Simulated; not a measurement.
## Effect of uniaxial strain ε_zz = −1.50 % on Pb

The reference is Pb in the fcc (Cu type) structure (space group Fm-3m, No. 225; a = 5.0400 Å; relaxed with 0.1 eV smearing). Axes: x, y, z lie along the cube axes.

The change: the cell is compressed by 1.50 % along z with no lateral relaxation, atoms relaxed at fixed cell.

Method: DFT with PBE, PAW potentials and a 420 eV plane-wave cutoff, no spin-orbit coupling. Settings: 23×23×23 k-points, 0.1 eV Fermi–Dirac smearing.

```json
[
 {"quantity": "volume per atom", "base": "32.01 Å³", "changed": "31.53 Å³", "shift": "-0.48 Å³"},
 {"quantity": "space group", "base": "Fm-3m (No. 225)", "changed": "I4/mmm (No. 139)", "shift": "–"},
 {"quantity": "energy relative to the base (free energy F)", "base": "0 meV/atom", "changed": "+1.1 meV/atom", "shift": "+1.1 meV/atom"},
 {"quantity": "pressure (mean of the normal stresses, compression positive)", "base": "0.0 GPa", "changed": "0.6 GPa", "shift": "+0.6 GPa"},
 {"quantity": "band gap", "base": "zero", "changed": "zero", "shift": "–"},
 {"quantity": "stress (xx, yy, zz, yz, xz, xy; compression positive)", "base": "–", "changed": "(0.6, 0.6, 0.7, 0.0, 0.0, 0.0) GPa", "shift": "–"}
]
```

Final structure:

```xyz
1
Lattice="0.0000 2.5200 2.4822 2.5200 0.0000 2.4822 2.5200 2.5200 0.0000" Properties=species:S:1:pos:R:3 pbc="T T T"
Pb     0.0000     0.0000     0.0000
```

Stability against distortions was not tested.
